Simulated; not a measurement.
P: response to strain

The parent structure is P (space group Cmce, No. 64; layered, stacked along the Cartesian y axis; relaxed with 0.1 eV smearing).

```
P
1.0
    1.67535    -4.94397     0.00000
    1.67535     4.94397     0.00000
    0.00000     0.00000     3.81950
P
4
Cartesian
  1.67535  -3.84299   0.21518
  1.67535   3.84299   3.60433
  1.67535   1.10098   1.69458
  1.67535  -1.10098   2.12493
```

This is black phosphorus as PBEsol-D3(BJ) relaxes it: a metal with overlapping bands, much denser than the real material, which is a semiconductor. The responses below are those of this contracted cell.

Cartesian axes are those of the cell as printed.

Strains are applied to the cell and any free atomic positions relax; under biaxial strain the out-of-plane vector relaxes too.

Calculations: unnamed code, PBEsol-D3(BJ), PAW, cutoff 420 eV, no spin-orbit coupling.

Notes on the quantities. pressure: mean of the normal stresses, compression positive.

| change | pressure | volume per atom |
|---|---|---|
| base | 0.0 GPa | 15.82 Å³ |
| biaxial strain −4.94 %, plane normal [001], relaxed out of plane | [?] | [?] |
| biaxial strain +3.61 %, plane normal [001], relaxed out of plane | -3.2 GPa | 16.55 Å³ |
| biaxial strain +3.72 %, plane normal [001], relaxed out of plane | -3.3 GPa | 16.57 Å³ |
| isotropic strain +0.83 % | [?] | 16.22 Å³ |

**Question.** Fill in the withheld entries from the trend.

**Answer.** 
- biaxial strain −4.94 %, plane normal [001], relaxed out of plane, pressure: 4.3 GPa
- biaxial strain −4.94 %, plane normal [001], relaxed out of plane, volume per atom: 15.15 Å³
- isotropic strain +0.83 %, pressure: -1.3 GPa

Whether these cells are dynamically stable was not tested.
